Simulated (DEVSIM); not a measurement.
System: Mo/ZrO2/n-Ge capacitor, at 300 K.

| layer (left to right) | material | thickness (nm) | Nd (cm⁻³) |
|---|---|---|---|
| 1 | ZrO2 | 2.30 | - |
| 2 | Ge | 460 | 1.7e18 |

Metal gate on the left, work function 4.6 eV. Fixed charge at the semiconductor interface 4.7e10 cm⁻² (in units of +e); no interface traps.

This is a model device: material constants are rounded textbook-type values typed into the input, and sizes, dopings and lifetimes were drawn at random. Values at 300 K.

```tsv
parameter	ZrO2	Ge
gap (eV)	5.7	0.664
affinity (eV)	2.6	4
permittivity	25	16
Nc (cm⁻³)	-	1.04e19
Nv (cm⁻³)	-	6e18
```

DEVSIM, 1D Poisson equation in equilibrium, Boltzmann statistics, complete ionisation; no quantum confinement or tunnelling. Metal contacts follow the ideal Schottky-Mott rule: no Fermi-level pinning, no interface dipoles.

**Question.** Tabulate band edges, carrier densities and field at 0.15 V on the gate.

**Answer.** Energies count from the Fermi level of the right contact; mesh points crowd at the junctions.

| x (μm) | Ec (eV) | Ev (eV) | n (cm⁻³) | p (cm⁻³) | field (V/cm) |
|---|---|---|---|---|---|
| 0.000 | 1.850 | -3.850 | < 1e2 | < 1e2 | -230000 |
| 0.0006329 | 1.835 | -3.865 | < 1e2 | < 1e2 | -230000 |
| 0.001265 | 1.821 | -3.879 | < 1e2 | < 1e2 | -230000 |
| 0.001888 | 1.807 | -3.893 | < 1e2 | < 1e2 | -230000 |
| 0.002768 | 0.381 | -0.283 | 4.2e12 | 1.0e14 | -340000 |
| 0.004033 | 0.339 | -0.325 | 2.1e13 | 2.1e13 | -320000 |
| 0.006106 | 0.277 | -0.387 | 2.3e14 | 1.9e12 | -280000 |
| 0.01158 | 0.152 | -0.512 | 2.9e16 | 1.5e10 | -180000 |
| 0.01905 | 0.070 | -0.594 | 7.0e17 | 6.2e8 | -55000 |
| 0.03186 | 0.048 | -0.616 | 1.6e18 | 2.7e8 | -2200 |
| 0.05385 | 0.047 | -0.617 | 1.7e18 | 2.6e8 | ≈ 0 |
| 0.1118 | 0.047 | -0.617 | 1.7e18 | 2.6e8 | ≈ 0 |
| 0.1910 | 0.047 | -0.617 | 1.7e18 | 2.6e8 | ≈ 0 |
| 0.3039 | 0.047 | -0.617 | 1.7e18 | 2.6e8 | ≈ 0 |
| 0.3849 | 0.047 | -0.617 | 1.7e18 | 2.6e8 | ≈ 0 |
| 0.4192 | 0.047 | -0.617 | 1.7e18 | 2.6e8 | ≈ 0 |
| 0.4376 | 0.047 | -0.617 | 1.7e18 | 2.6e8 | ≈ 0 |
| 0.4484 | 0.047 | -0.617 | 1.7e18 | 2.6e8 | ≈ 0 |
| 0.4563 | 0.047 | -0.617 | 1.7e18 | 2.6e8 | ≈ 0 |
| 0.4593 | 0.047 | -0.617 | 1.7e18 | 2.6e8 | ≈ 0 |
| 0.4610 | 0.047 | -0.617 | 1.7e18 | 2.6e8 | ≈ 0 |
| 0.4623 | 0.047 | -0.617 | 1.7e18 | 2.6e8 | ≈ 0 |
